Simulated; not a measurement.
AlB2-type AlB₂ was calculated with PBE (plane waves, PAW).

Settings: plane-wave cutoff 520 eV, 24×24×18 k mesh (along the axes of the cell as run), Fermi–Dirac smearing 0.05 eV, scalar-relativistic PAW data made under PBE.

Equation-of-state points:

| V (Å³/atom) | E − E_lowest (meV/atom) |
|---|---|
| 8.248 | 8.17 |
| 8.420 | 1.97 |
| 8.592 | 0.00 |
| 8.763 | 1.85 |
| 8.935 | 7.15 |

Q: Estimate the bulk modulus and its pressure derivative from these points.

A: V0 = 8.591 Å³/atom, B0 = 178 GPa, B′ = 4.0 (fit to the energies at full precision).

Shape and atoms are relaxed at each volume.

Measured, for comparison: bulk modulus 170 ± 1 GPa (300 K, not corrected to a static lattice, Al-deficient sample, Al0.89B2; as tabulated in Loa et al. (2002), arXiv:cond-mat/0206051). Computed (rounded) less measured: bulk modulus +5 %. A static lattice is as a rule a little smaller and stiffer than an uncorrected measurement, which narrows the difference in the bulk modulus and would widen misses of the other sign.

Note: the bulk modulus comes from volumes at which shape and atoms were relaxed.

Static lattice: no zero-point or thermal effects.
